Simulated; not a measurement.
System: fluorite HfO2 (high-temperature phase). Method: B3LYP (VWN-RPA form) (plane waves, PAW).

Input file:

Input:
```yaml
crystal:
  lattice:
    - [0.0, 2.525914312, 2.525914312]
    - [2.525914312, 0.0, 2.525914312]
    - [2.525914312, 2.525914312, 0.0]
  atoms:
    - { symbol: Hf, position: [0.0, 0.0, 0.0] }
    - { symbol: O, position: [0.25, 0.25, 0.25] }
    - { symbol: O, position: [0.75, 0.75, 0.75] }
basis:
  ecutwfc: 460
  ecutrho_ratio: 4
  xc_grid: 2
kpoints:
  mp_grid: { grid: [8, 8, 8] }
hamiltonian:
  xc: b3lyp
  dispersion: none
  pseudopotentials: { kind: paw }
scf:
  occupations: { method: fermi_dirac, width: 0.01 }
  convergence: { dr2_threshold: 0.0000000003 }
output:
  forces: true
  stress: true
  eigenvalues: true
```

The run printed, among other lines:

```
WARN output.stress: scf.exx.energy_threshold = 1e-6 eV is looser than the 3e-8 eV advised for a stress under a hybrid functional (1e-8 eV for each atom of the …
Crystal: 3 atoms, lattice volume = 32.232 Å³
Basis set: ecut = 460 eV, 725 PW (Γ), exchange–correlation on 50×50×50 points (8 copies of the dense FFT grid, shifted against one another)
Bands: 23, of which v1, the nominal top of the filled ones, is band 19 counted from 1 (18 counted from 0)
Symmetry: 48 space group operations
Space group: Fm-3m (ITA 225), of the structure as read, at distance tolerance 3.2e-5 Å
k-points: 29 of 512
Functional: x = 0.1 slater + 0.9 b88, c = 0.19 vwn_rpa + 0.81 lyp, warm-up for x = 0.08 slater + 0.72 b88 + 0.2 exact, c = 0.19 vwn_rpa + 0.81 lyp
SCF iter   1: F=—  HF=-16879.388963 eV  |F-HF|=—  |Δ(HF+E_count)|=         —  Δρ=2.29e-2  dr2=1.18e-1
SCF iter   2: F=—  HF=-16879.371143 eV  |F-HF|=—  |Δ(HF+E_count)|=   1.78e-2  Δρ=1.37e-2  dr2=5.37e-2
  ...
Crystal: 3 atoms, lattice volume = 32.232 Å³
Initial density: handed on by an earlier stage of this run
Functional: x = 0.08 slater + 0.72 b88 + 0.2 exact, c = 0.19 vwn_rpa + 0.81 lyp
Crystal: 3 atoms, lattice volume = 32.232 Å³
SCF 3 converged in 5 iterations: F = -16878.350230 eV  dr2 = 2.59e-10
Crystal: 3 atoms, lattice volume = 32.232 Å³
SCF iter   1: F=—  HF=-16878.350230 eV  |F-HF|=—  |Δ(HF+E_count)|=         —  Δρ=3.29e-6  dr2=7.52e-10
SCF iter   2: F=-16878.350230 eV  HF=-16878.350230 eV  |F-HF|=6.18e-11  |Δ(HF+E_count)|=  2.15e-10  Δρ=1.02e-6  dr2=1.50e-10
SCF 4 converged in 2 iterations: F = -16878.350230 eV  dr2 = 1.50e-10
Free energy (F): -16878.350230 eV
Internal energy: -16878.350230 eV  (E = F + TS)
E sigma→0 (E₀):  -16878.350230 eV
Fermi energy:    18.157214 eV
--- Forces (eV/Å), atoms counted from 1 ---
  atom   1  Hf    -0.00000000    -0.00000000    -0.00000000
  atom   2  O     -0.00000000    -0.00000000    -0.00000000
  atom   3  O      0.00000000     0.00000000    -0.00000000
--- Stress (GPa, compression-positive) ---
        7.461488       0.000000      -0.000000
       -0.000000       7.461488       0.000000
        0.000000       0.000000       7.461488
  P = ⅓ Tr σ = 7.4615 GPa (74.615 kbar)
```

The cell is one volume of an energy–volume scan, off the minimum.

The PAW data were made under PBE.

Note: symmetry holds this phase in the static calculation, where it need not be a minimum. Note: held by symmetry at 0 K, a high-temperature phase can be a saddle point.
